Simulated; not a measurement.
# Al_N+N_Al (wurtzite AlN host)

Computed with PBE, PAW (plane waves to 420 eV). A 3×2×2 supercell of 96 sites was used; the energies come from a 2×2×2 shifted sampling of its zone. Sites at the start: the N site; Al 1.90 Å away. Energies of charged states are corrected for periodic images (point charge plus alignment at distant sites). Dielectric constants: PBE linear response of the host. Host gap at this level: 4.03 eV. Finite-size and sampling errors can reach tenths of an eV here. The semilocal functional narrows the gap, so deep levels can fall outside it. Spin–orbit coupling is left out. Each state is the lowest found from its start.

Formation energies E_f are given with the Fermi level at the valence-band maximum. No atoms are exchanged, so E_f doesn't depend on chemical potentials.

In at least one state atoms left their starting sites on relaxation (a large move, or an atom on the emptied site), so the name describes the start.

A further state could not be aligned with the host and is left out, so the set of levels is incomplete.

| charge | moment (μB) | largest move off a lattice site (Å) | image correction with alignment (eV) | E_f, Al-rich (eV) | E_f, N-rich (eV) |
|---|---|---|---|---|---|
| +1 | 1.0 | 1.81 | 0.22 | 7.07 | 7.07 |
| 0 | not spin-polarised | 1.88 | 0.00 | 8.47 | 8.47 |

Transition levels above the valence-band maximum: ε(+1/0) = 1.40 eV. With a charge missing or unsettled, these needn't be thermodynamic levels.

Flagged in the runs: a doubtful potential alignment, a host whose relaxation on this sampling wasn't shown to rest.

All states together cost around 2.2 core-hours (rough).
